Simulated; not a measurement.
## A computed series for ZnInGaO4: pressure series

The parent structure is ZnInGaO4 (space group R3m, No. 160).

```cif
data_Ga3In3O12Zn3
_chemical_formula_sum 'In3 Ga3 Zn3 O12'
_space_group_name_H-M_alt 'R3m :H'
_space_group_IT_number 160
_space_group_name_Hall 'R 3 -2"'
_cell_length_a 3.35603
_cell_length_b 3.35603
_cell_length_c 26.11148
_cell_angle_alpha 90.000
_cell_angle_beta 90.000
_cell_angle_gamma 120.000
loop_
_atom_site_label
_atom_site_type_symbol
_atom_site_symmetry_multiplicity
_atom_site_Wyckoff_symbol
_atom_site_fract_x
_atom_site_fract_y
_atom_site_fract_z
_atom_site_occupancy
In1 In 3 a 0.00000 0.00000 0.00308 1
Ga1 Ga 3 a 0.00000 0.00000 0.78705 1
Zn1 Zn 3 a 0.00000 0.00000 0.21880 1
O1 O 3 a 0.00000 0.00000 0.86352 1
O2 O 3 a 0.00000 0.00000 0.12104 1
O3 O 3 a 0.00000 0.00000 0.71123 1
O4 O 3 a 0.00000 0.00000 0.29527 1
```
(The calculation used a cell of 7 atoms; values per cell refer to that cell.)

Cell and atoms are relaxed at each pressure.

Calculations: PBE, no SOC.

Candidates:
(a) pressure 9 GPa
(b) pressure 2.1 GPa
(c) pressure 15 GPa
(d) pressure 0.9 GPa

Base values:

| Item | Value |
|---|---|
| Band gap | 1.11 eV |

**Question.** Order them by band gap, highest first.

**Answer.** (c) pressure 15 GPa (1.43 eV), (a) pressure 9 GPa (1.32 eV), (b) pressure 2.1 GPa (1.16 eV), (d) pressure 0.9 GPa (1.14 eV)

Load acts through the strain it causes; cell and atoms are relaxed under it. No phonon test of stability was made. Competing high-pressure phases were not computed.
